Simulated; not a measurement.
```yaml
crystal:
  lattice:
    - [4.39963, 0.00000, 0.00000]
    - [0.00000, 8.79926, 0.00000]
    - [0.00000, 0.00000, 37.05563]
  atoms:
    - { symbol: Te, position: [0.50000, 0.00000, 0.00082] }
    - { symbol: Sb, position: [0.50000, 0.50000, 0.99796] }
    - { symbol: Ga, position: [0.50000, 0.26236, 0.04239] }
    - { symbol: Ga, position: [0.50000, 0.73764, 0.04239] }
    - { symbol: Sb, position: [0.00000, 0.24727, 0.08401] }
    - { symbol: Sb, position: [0.00000, 0.75273, 0.08401] }
    - { symbol: Ga, position: [0.00000, 0.00000, 0.12652] }
    - { symbol: Ga, position: [0.00000, 0.50000, 0.12520] }
    - { symbol: Sb, position: [0.50000, 0.00000, 0.16820] }
    - { symbol: Sb, position: [0.50000, 0.50000, 0.16722] }
    - { symbol: Ga, position: [0.50000, 0.25134, 0.20957] }
    - { symbol: Ga, position: [0.50000, 0.74866, 0.20957] }
    - { symbol: Sb, position: [0.00000, 0.25123, 0.25141] }
    - { symbol: Sb, position: [0.00000, 0.74877, 0.25141] }
    - { symbol: Ga, position: [0.00000, 0.00000, 0.29283] }
    - { symbol: Ga, position: [0.00000, 0.50000, 0.29374] }
    - { symbol: Sb, position: [0.50000, 0.00000, 0.33459] }
    - { symbol: Sb, position: [0.50000, 0.50000, 0.33563] }
    - { symbol: Ga, position: [0.50000, 0.24763, 0.37701] }
    - { symbol: Ga, position: [0.50000, 0.75237, 0.37701] }
    - { symbol: Sb, position: [0.00000, 0.25517, 0.41879] }
    - { symbol: Sb, position: [0.00000, 0.74483, 0.41879] }
    - { symbol: Ga, position: [0.00000, 0.00000, 0.45809] }
    - { symbol: Ga, position: [0.00000, 0.50000, 0.46281] }
    - { symbol: Te, position: [0.50000, 0.00000, 0.50298] }
    - { symbol: Sb, position: [0.50000, 0.50000, 0.50304] }
    - { symbol: Zn, position: [0.50000, 0.25844, 0.54413] }
    - { symbol: Zn, position: [0.50000, 0.74156, 0.54413] }
    - { symbol: Te, position: [0.00000, 0.24692, 0.58577] }
    - { symbol: Te, position: [0.00000, 0.75308, 0.58577] }
    - { symbol: Zn, position: [0.00000, 0.00000, 0.62787] }
    - { symbol: Zn, position: [0.00000, 0.50000, 0.62649] }
    - { symbol: Te, position: [0.50000, 0.00000, 0.66913] }
    - { symbol: Te, position: [0.50000, 0.50000, 0.66810] }
    - { symbol: Zn, position: [0.50000, 0.25121, 0.70994] }
    - { symbol: Zn, position: [0.50000, 0.74879, 0.70994] }
    - { symbol: Te, position: [0.00000, 0.25112, 0.75139] }
    - { symbol: Te, position: [0.00000, 0.74888, 0.75139] }
    - { symbol: Zn, position: [0.00000, 0.00000, 0.79232] }
    - { symbol: Zn, position: [0.00000, 0.50000, 0.79310] }
    - { symbol: Te, position: [0.50000, 0.00000, 0.83369] }
    - { symbol: Te, position: [0.50000, 0.50000, 0.83465] }
    - { symbol: Zn, position: [0.50000, 0.24796, 0.87548] }
    - { symbol: Zn, position: [0.50000, 0.75204, 0.87548] }
    - { symbol: Te, position: [0.00000, 0.25041, 0.91703] }
    - { symbol: Te, position: [0.00000, 0.74959, 0.91703] }
    - { symbol: Zn, position: [0.00000, 0.00000, 0.95747] }
    - { symbol: Zn, position: [0.00000, 0.50000, 0.95969] }
```

These are PBE (plane waves to 420 eV, PAW) values and carry that method's errors. No spin–orbit coupling; with elements this heavy it can move edges by tenths of an eV. Its k-point mesh 7×4×1, Fermi–Dirac width 0.01 eV.

**Question.** This cell holds two materials in layers. Name them, and give its gap.

**Answer.** A (001) superlattice of 6 double layers of GaSb and 6 of ZnTe (both in the zinc blende type), in-plane lattice that of GaSb; at each interface one plane holds the two anions half and half, in a 1x2 pattern; the cell holds Te12Sb12Ga12Zn12.
```
Item                                                                                                                       Result
-----------------------------------------------------------------------  --------------------------------------------------------
strain of bulk ZnTe held on this lattice, in plane and along the normal                                     +0.68 %, then -0.76 %
PBE gap of the superlattice over the mesh and listed points off it       under 0.05 eV, a closing that PBE's small gaps can cause
```
